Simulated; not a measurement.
# Carrier properties of CsPbCl3 under load (space group Pm-3m)

Given:

```xyz
5
Lattice="5.2002 0.0000 0.0000 0.0000 5.2002 0.0000 0.0000 0.0000 5.2002" Properties=species:S:1:pos:R:3 pbc="T T T"
Cs     0.0000     0.0000     0.0000
Pb     2.6001     2.6001     2.6001
Cl     0.0000     2.6001     2.6001
Cl     2.6001     0.0000     2.6001
Cl     2.6001     2.6001     0.0000
```

Calculation: PBEsol with spin-orbit coupling, rigid bands (plane waves, PAW). Condition of this run: hydrostatic pressure 10 GPa (the target of the relaxation). Cell: cell and atoms relaxed with PBEsol, then loaded as said.

```yaml
band_gap: 0.65 eV
electron conductivity mass (300 K, dilute): 0.41 mₑ
hole conductivity mass (300 K, dilute): 0.41 mₑ
effective density of states N_c (300 K): 3.1e19 cm⁻³
effective density of states N_v (300 K): 9.9e18 cm⁻³
density_of_states_mass_electrons: 1.16 mₑ
density_of_states_mass_holes: 0.54 mₑ
Seebeck coefficient, n-type 1e19 cm⁻³, 300 K: -295 μV/K
best n-type power factor at 300 K for τ = 10 fs (best axis; densities from 1e16 to 1e21 cm⁻³ tried, whether or not they can be reached): 8.3 μW/(cm·K²) at 3e19 cm⁻³
Seebeck coefficient, p-type 1e19 cm⁻³, 300 K: 212 μV/K
best p-type power factor at 300 K for τ = 10 fs (best axis; densities from 1e16 to 1e21 cm⁻³ tried, whether or not they can be reached): 3.7 μW/(cm·K²) at 3e19 cm⁻³
```

Rigid bands; masses and Seebeck coefficients take one relaxation time τ for all states and one kind of carrier; polarons and phonon drag are left out.

CsPbCl3 under load (space group Pm-3m): a high-temperature phase held by its symmetry.
